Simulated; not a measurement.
The starting structures come from a database of crystals and need not be the phases stable at ambient conditions.

The first run of each system starts from parallel moments on all its atoms from V to Ni; any other order comes from its own run or couplings.

Here is the system:

```yaml
crystal:
  lattice:
    - [2.85470, 0.00000, 0.00000]
    - [1.42625, 6.86881, 0.00000]
    - [1.42722, -0.00651, 6.87291]
  atoms:
    - { symbol: Mn, position: [0.66836, 0.18062, 0.98371] }
    - { symbol: Mn, position: [0.33164, 0.81938, 0.01629] }
    - { symbol: Mn, position: [0.84839, 0.48409, 0.31945] }
    - { symbol: Mn, position: [0.15161, 0.51591, 0.68055] }
    - { symbol: O, position: [0.95731, 0.70606, 0.87881] }
    - { symbol: O, position: [0.04269, 0.29394, 0.12119] }
    - { symbol: O, position: [0.66437, 0.37810, 0.79330] }
    - { symbol: O, position: [0.33563, 0.62190, 0.20670] }
    - { symbol: O, position: [0.29699, 0.04746, 0.85852] }
    - { symbol: O, position: [0.70301, 0.95254, 0.14148] }
    - { symbol: O, position: [0.34464, 0.35857, 0.45212] }
    - { symbol: O, position: [0.65536, 0.64143, 0.54788] }
```

Space group of this cell: P-1. The cell is taken as given; by PBEsol+U its mean pressure is 2.1 GPa.

Signs of the converged moments (0: under 0.4 μB), in the order of the atoms: + + − − 0 0 0 0 0 0 0 0.

Imposed collinear antiferromagnetic (compensated) reference state. Couplings at constrained moments on a 10×4×4 mesh, U_eff Mn 3.90 eV. Fermi-Dirac width 0.05 eV. Tables hold the largest couplings alone.

Convention: E = −Σ J_ij e_i·e_j over ordered pairs i ≠ j of unit vectors, so each pair counts twice and J > 0 favours parallel moments.

Q: Give the site moments and the largest exchange couplings that PBEsol+U run with an electronic-structure code yields.

A: Moments (μB, in spheres of 0.41 times each site's shortest bond): Mn1 2.64, Mn2 2.64, Mn3 -2.65, Mn4 -2.65.

```csv
site,partner,distance (Å),neighbours,J (meV)
Mn1,Mn2,2.87,1,5.82
Mn3,Mn4,2.87,1,5.79
Mn3,Mn4,2.87,1,5.77
Mn1,Mn2,2.87,1,5.74
```

Q: What do the couplings say of this order and of its ordering temperature?

A: The imposed order is stable against small rotations, though it was not shown to be the lowest; its couplings give 110 K (Tyablikov) and 220 K (mean field) for classical moments.
